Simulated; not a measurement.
Band offsets of ZnS less GaAs at a (110) junction, both in the zinc blende type on the lattice of ZnS, plain interfaces, from a 7/7 superlattice relaxed at PBE. Every level ran on that geometry; hybrids on coarser meshes.

Methods: PBE (plane waves to 420 eV, PAW); r2SCAN (plane waves to 500 eV, PAW); HSE06 (plane waves to 420 eV, PAW); HSE06 with spin-orbit coupling (plane waves to 420 eV, PAW). Geometries and values that name no level are of the first. Values not marked SOC have no spin–orbit coupling; PBE gaps are too small against experiment. Its k-point mesh 8×6×1, Fermi–Dirac width 0.01 eV. HSE06 ran on meshes of its own (5×4×5, 5×3×1, 5×3×4, 5×3×5); its edges and gaps are taken over the mesh and over extra points off it, mostly where PBE has its edges.

| level | valence offset (eV) | conduction offset (eV) | alignment |
|---|---|---|---|
| PBE | -1.63 | +0.14 | type I |
| r2SCAN | -1.72 | +0.30 | type I |
| HSE06 edges, PBE line-up | ? | ? | ? |
| HSE06 | ? | ? | – |
| HSE06+SOC | ? | ? | ? |

Task: Complete the blanks.

Result: 
- HSE06 edges, PBE line-up, valence offset (eV): -1.96
- HSE06 edges, PBE line-up, conduction offset (eV): +0.38
- HSE06 edges, PBE line-up, alignment: type I
- HSE06, valence offset (eV): -1.99
- HSE06, conduction offset (eV): +0.35
- HSE06+SOC, valence offset (eV): -2.03
- HSE06+SOC, conduction offset (eV): +0.34
- HSE06+SOC, alignment: type I

Against the last row, PBE's valence offset differs by +0.40 eV and its conduction offset by -0.20 eV (PBE less that row).
